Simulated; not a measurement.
Consider the following.

```xyz
2
Lattice="0.0000 2.8719 2.8719 2.7958 0.0000 2.8719 2.7958 2.8719 0.0000" Properties=species:S:1:pos:R:3 pbc="T T T"
Sn     2.7958     2.8719     2.8719
S      0.0000     0.0000     0.0000
```

No spin polarisation.

Level of theory: PBEsol (plane waves to 420 eV, PAW, scalar-relativistic without spin-orbit coupling). Settings: 10×10×10 k-points, 0.05 eV Fermi–Dirac smearing.

**Question.** Estimate the pressure (mean of the normal stresses, compression positive).

**Answer.** 1.85 GPa.

**Question.** What space group does the calculation give?

**Answer.** I4/mmm (No. 139).

The cells carry an imposed strain or load. Whether these cells are dynamically stable was not tested. The cell was made from SnS in the rock salt structure (space group Fm-3m, No. 225) by this change: uniaxial strain ε_xx = −2.65 %.

The program is a code for electronic structure.
